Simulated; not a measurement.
# (GaP)n/(GaAs)m (10-10) superlattices, wurtzite type

Atoms and period relaxed at a fixed in-plane lattice; gaps on the mesh and listed points. Materials are held in the type named, stable or not.

These are PBE (plane waves to 420 eV, PAW) values and carry that method's errors. No spin–orbit coupling; PBE gaps are too small against experiment.

```
n/m      in-plane lattice  period (Å)  PBE gap (eV)
-------  ----------------  ----------  ------------
(1) 1/3              GaAs           ?          0.33
(2) 1/7              GaAs       27.83             ?
(3) 2/2              GaAs       13.60          0.48
(4) 2/4              GaAs       20.61          0.38
(5) 3/1              GaAs       13.39          0.61
(6) 4/4              GaAs       27.20          0.44
(7) 5/1              GaAs       19.98          0.66
(8) 4/4               GaP       27.80          0.46
```

Q: Some entries are withheld; supply them.

A: 
- (2) 1/7, PBE gap (eV): 0.25
- (1) 1/3, period (Å): 13.81
